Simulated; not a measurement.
Band offset of BaSe/KBr (110) on BaSe by the potential line-up, from a (110) superlattice of 7 layers of BaSe and 7 of KBr (both in the rock salt type), in-plane lattice that of BaSe; the cell holds Ba7Se7K7Br7. Offsets are the edge of KBr less that of BaSe.

The numbers are results of PBE (plane waves to 420 eV, PAW), not measurements. Scalar-relativistic, without spin–orbit coupling; PBE gaps are too small against experiment. Its k-point mesh 5×4×1, Fermi–Dirac width 0.01 eV.

```json
[
 {"quantity (eV)": "valence edge over the bulk's mean potential (PBE)", "BaSe": "1.445", "KBr": "-0.957"},
 {"quantity (eV)": "conduction edge over the same (PBE)", "BaSe": "3.467", "KBr": "3.363"}
]
```

In the superlattice the mean electrostatic potential energy in KBr lies +0.565 eV against that in BaSe (PBE).

Task: Work out the offsets and the type of alignment.

Result: Valence: -0.957 − (1.445) + (+0.565) = -1.837 eV. Conduction: 3.363 − (3.467) + (+0.565) = +0.461 eV. The junction is type I (straddling).
